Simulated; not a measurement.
## ZrSe2: x(As) = 0.625, 12 atoms, Pm

The reference is ZrSe₂ in the CdI2 type structure (space group P-3m1, No. 164; a = 3.7351 Å, c = 6.0315 Å; layered, stacked along the Cartesian z axis).

The other end (x = 1) is ZrAs2 in the CdI2 type structure (space group P-3m1, No. 164; a hypothetical phase, not in the database extracts checked; layered): 18.91 Å³/atom, gap zero; this end may not be an ambient phase.

One thing is altered: As replaces 62.5 % of the Se, ordered in a cell of 12 atoms (starting symmetry Pm) and fully relaxed.

Level of theory: PBE-D3(BJ), spin-orbit coupling left out. Γ-centred 6×13×5 mesh, Fermi–Dirac width 0.05 eV, for the changed cell.

```json
[
 {"quantity": "density", "base": "5.68 g/cm³", "changed": "5.68 g/cm³", "shift": "0.00 g/cm³"},
 {"quantity": "band gap", "base": "zero", "changed": "zero", "shift": "–"},
 {"quantity": "mixing energy (to 0.01 eV only: unlike meshes or grids) (against an end that may be hypothetical)", "base": "–", "changed": "+0.03 eV/atom", "shift": "–"},
 {"quantity": "deviation of the volume from the linear (Vegard-type) interpolation", "base": "–", "changed": "+13.7 %", "shift": "–"}
]
```

Final structure:

```
CELL_PARAMETERS angstrom
      8.29757     0.00000     0.00000
      0.00000     3.70572     0.00000
     -1.30739     0.00000     9.28532
ATOMIC_POSITIONS crystal
  Zr 0.97705 0.00000 0.95908
  Zr 0.77517 0.50000 0.19103
  Zr 0.55999 0.00000 0.44576
  Zr 0.25287 0.50000 0.76215
  As 0.01467 0.00000 0.28315
  As 0.78728 0.50000 0.47677
  As 0.32627 0.00000 0.96292
  As 0.15145 0.50000 0.14997
  Se 0.34986 0.50000 0.51434
  Se 0.02880 0.00000 0.68540
  Se 0.74283 0.50000 0.90077
  As 0.53376 0.00000 0.16865
```

Each cell is one ordered arrangement of few atoms, which overstates ordering effects compared with a random alloy. No phonon test of stability was made. The final runs are not spin-polarised. An odd electron count without spin: Zr4As5Se3. ZrAs2 has a high density of states at the Fermi level and may be magnetic at this level. Gaps under 0.05 eV, about the width of the smearing, are given as zero. A zero or small gap of ZrSe2 can be the functional's error rather than a property of the material.
